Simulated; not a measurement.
# Gap of an alloy cell at several levels: alloys of the corundum type

On the PBE geometry (PBE+D3(BJ) for the tetradymite and GeS types) and on sampled points; hybrids on coarser meshes. Materials are held in the type or stacking named, stable or not, often strained. Rows are the cases that had run and converged at both levels, not a random draw. Left out are cells that changed their structure type and some materials kept out of this collection; a table shows part of the rows. Hybrids took coarser meshes than PBE, which enters small differences. Alloys are single small cells, many of them ordered, named with their space group.

Plane-wave PAW runs of the program at 420 eV; SOC marks spin–orbit coupling, which the other levels lack. These are levels of theory set side by side, not measurements.

```
system                        PBE (eV)  HSE06  PBE+SOC
----------------------------  --------  -----  -------
(1) Al4Ga2O9 (30 atoms, P3)       4.18   5.96        –
(2) Ga7InO12 (20 atoms, P1)       2.07   3.75     2.09
(3) Ga7IrO12 (40 atoms, C2)       0.23      –     0.06
(4) Al11GaO18 (30 atoms, P3)      5.26   7.10        –
(5) Ga3InO6 (40 atoms, P1)        1.75      –     1.76
(6) GaIrO3 (20 atoms, R3c)        0.68   2.38     0.44
(7) Al11GaO18 (30 atoms, P3)      5.26   7.10        –
(8) Al5Ga7O18 (30 atoms, P3)      3.43   5.17        –
(9) Al5GaO9 (30 atoms, P321)      4.85   6.68        –
(10) GaSc7O12 (20 atoms, P1)      4.14   5.92        –
(11) Ga7IrO12 (20 atoms, P1)      0.43   2.19     0.19
(12) GaIrO3 (20 atoms, P1)        0.40   2.01     0.28
```

Question: Over the rows of this table, how does PBE stand against the other levels (in eV)?

Answer: 
```json
[
 {"against": "HSE06", "rows": "10", "mean of PBE less it": "-1.756", "median": "-1.770", "mean size": "1.756", "largest size": "1.84"},
 {"against": "PBE+SOC", "rows": "6", "mean of PBE less it": "+0.123", "median": "+0.145", "mean size": "0.133", "largest size": "0.24"}
]
```
